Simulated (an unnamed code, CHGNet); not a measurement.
For CsCl-type PdIn, the machine-learned potential CHGNet 0.3.0 (trained on PBE and PBE+U data) gives:

| Property | Result |
|---|---|
| lattice constant a | 3.307 Å |
| enthalpy of formation | -0.462 eV/atom |

Task: What does r²SCAN0 (plane waves, PAW; the unnamed code) give for the same quantities?

Result: 
- lattice constant a: 3.248 Å (drops by 1.8 %)
- formation enthalpy: -0.801 eV/atom (moves by -0.339 eV/atom)

Changes are worked out from the printed values.

Unless a cell is named, each level is at its own relaxed cell (CHGNet 0.3.0 18.09, r²SCAN0 17.14 Å³/atom).

Levels without +SOC leave out spin–orbit coupling, which shifts energies and cells of such heavy elements.

The crystal itself was run without spin with r²SCAN0; a magnetic state was not tried in these runs.

The unnamed code's density-functional and Hartree–Fock values are scalar-relativistic unless marked +SOC, with PAW data made under PBE.
